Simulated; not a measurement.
## Ge2Sb2TeSe4 (model structure, P-3m1, No. 164, 9 atoms in the cell): band gap by level of theory

No measured value is used here.

| level (code) | value (eV) |
|---|---|
| LDA | 0.00 |
| PBE+SOC | 0.00 |
| PBEsol+SOC | 0.00 |
| r²SCAN+SOC | ? |
| HSE06 | 0.00 |

### Question
What belongs in the gaps?

### Answer

- r²SCAN+SOC, value (eV): 0.02 (indirect; on the k mesh used, so barely open or closed)

Computed values are for a static lattice. Levels without +SOC have no spin–orbit coupling; where heavier elements are present it shifts gaps, mostly down, and can invert bands. A gap of zero means that the bands touch or overlap; how far they overlap is not shown. The r²SCAN+SOC gap is read on an 18×18×4 k mesh and is smaller than the smearing width of 0.05 eV; band edges between the mesh points could close it, so it does not set this level clearly apart from those with no gap. HSE06: the run warned that the count of filled bands differs between k points. Values are at the PBE-D3(BJ) cell. Cutoffs and k meshes differ between the levels. The program's density-functional and Hartree–Fock values are scalar-relativistic unless marked +SOC, with PAW data made under PBE.

A model structure was made by putting elements into a prototype or built by hand; it is no filed structure, need not be a known phase, and can be a saddle point held by its symmetry.
